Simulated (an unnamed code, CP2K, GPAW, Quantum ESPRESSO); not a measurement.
One structure in several programs: the (001) slab of NbP (cut from a parent of space group no. 109; 8 atoms in the cell)

Self-consistent single point.

```
NbP
1.0
    3.34985     0.00000     0.00000
    0.00000     3.34985     0.00000
    0.00000     0.00000    22.52880
Nb P
4 4
Direct
  0.49683   0.50577   0.73206
  0.48614   0.01337   0.35129
  0.00133   0.01099   0.48011
  0.02226   0.47526   0.60744
  0.99455   0.00576   0.26874
  0.51271   0.99781   0.64722
  0.48057   0.50007   0.52183
  0.00560   0.49097   0.39131
```

All programs got the same cell, k-point mesh and kind of occupations (in the unnamed code's words: kpoints.mp_grid.grid = 4 4 1; scf.occupations.method = fermi_dirac; scf.occupations.width = 0.05 eV); potentials, basis and cutoffs are each program's usual ones.

```csv
code,model,largest force (eV/Å),cutoff
Quantum ESPRESSO,"PBE, PseudoDojo standard norm-conserving (PBE) pseudopotentials",1.636,85 Ry
GPAW,"PBE, GPAW PAW datasets PBE (gpaw-data 1.0.1)",1.644,550 eV
unnamed code,"PBE, default PAW files",1.638,420 eV
CP2K,"PBE, GPW, DZVP-MOLOPT-PBE-GTH basis, GTH-PBE potentials (POTENTIAL_UZH)",1.640,grid 500 Ry
```

Size of the force on each atom (eV/Å): Sizes of forces hide their directions.

```csv
code,Nb1,Nb2,Nb3,Nb4,P5,P6,P7,P8
Quantum ESPRESSO,1.209,1.157,0.720,1.370,0.060,1.636,1.042,1.533
GPAW,1.238,1.152,0.723,1.372,0.069,1.644,1.047,1.537
unnamed code,1.221,1.158,0.715,1.365,0.065,1.638,1.037,1.530
CP2K,1.124,1.234,0.725,1.400,0.071,1.640,1.061,1.581
```

The spread over the programs that give each value: largest force within 0.008 eV/Å.

The starting cell comes from a database of computed structures (which also holds hypothetical and non-ambient phases and stackings), without a prior relaxation at this level. The slab is cut from that crystal, and its faces are unrelaxed. Its atoms were displaced at random. On the unnamed code's run: Spin polarisation is off. The two faces of this cut differ, and no dipole correction was used. In the base run, forces exceed 1 eV/Å. Without a gap this mesh is coarse (it stands for a supercell whose shortest in-plane vector is 13 Å).

### Question
Why do the programs differ, and what cannot be compared?

### Answer
Differences of this kind can come from the potentials, where these differ, and from what each basis and cutoff leave unconverged. The zero of total energies and Fermi levels follows the potentials and each program's conventions, so they are not compared here. CP2K uses small atom-centred bases, whose incompleteness enters pressures, forces and empty levels differently from a plane-wave cutoff. In the force vectors, CP2K (by 0.101) lies more than 0.08 eV/Å from the median of the plane-wave programs.

The shared mesh is coarse (it stands for a supercell whose shortest vector is 13 Å), so the values are not converged in it.

Left out of this page: ABINIT and FLEUR (stopped by limits of time or memory).

The unnamed code is a first-principles code.

Keys are those of the unnamed code.
